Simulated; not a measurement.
PbTiO3: pressure series

Take PbTiO3 in the cubic perovskite structure (space group Pm-3m, No. 221) as the base.

```
PbTiO3
1.0
    3.96654     0.00000     0.00000
    0.00000     3.96654     0.00000
    0.00000     0.00000     3.96654
Pb Ti O
1 1 3
Direct
  0.00000   0.00000   0.00000
  0.50000   0.50000   0.50000
  0.00000   0.50000   0.50000
  0.50000   0.50000   0.00000
  0.50000   0.00000   0.50000
```

Cell and atoms are relaxed at each pressure.

Levels (PAW, earlier PAW set): PBE (420 eV, no spin-orbit coupling); PBEsol (420 eV, no spin-orbit coupling).

The base cell above is that of PBE; each level relaxes its own structures.

```json
[
 {"case": "pressure −2 GPa", "band gap, PBE": "1.67 eV", "band gap, PBEsol": "1.59 eV"},
 {"case": "pressure −1 GPa", "band gap, PBE": "1.67 eV", "band gap, PBEsol": "[?]"},
 {"case": "pressure 0.9 GPa", "band gap, PBE": "1.66 eV", "band gap, PBEsol": "[?]"},
 {"case": "pressure 4.5 GPa", "band gap, PBE": "1.63 eV", "band gap, PBEsol": "1.54 eV"},
 {"case": "pressure 9 GPa", "band gap, PBE": "1.60 eV", "band gap, PBEsol": "[?]"},
 {"case": "pressure 15 GPa", "band gap, PBE": "1.56 eV", "band gap, PBEsol": "1.46 eV"},
 {"case": "pressure 22.5 GPa", "band gap, PBE": "1.51 eV", "band gap, PBEsol": "[?]"},
 {"case": "pressure 30 GPa", "band gap, PBE": "1.45 eV", "band gap, PBEsol": "1.33 eV"}
]
```

Question: What belongs in the blanks?

Answer: 
- pressure −1 GPa, band gap, PBEsol: 1.59 eV
- pressure 0.9 GPa, band gap, PBEsol: 1.57 eV
- pressure 9 GPa, band gap, PBEsol: 1.51 eV
- pressure 22.5 GPa, band gap, PBEsol: 1.39 eV

PBE lies above PBEsol in every row, by 0.08 eV to 0.12 eV. They put the cases in the same order.

Spin-orbit coupling, missing from the scalar runs, can matter with Pb. Load acts through the strain it causes; cell and atoms are relaxed under it. Whether these cells are dynamically stable was not tested. No other phases were tried under pressure. The final runs are not spin-polarised. Many cubic perovskites are stable only at high temperature; tilts and polar distortions were not tested. This is not the structure that PbTiO3 has at room temperature and ambient pressure.
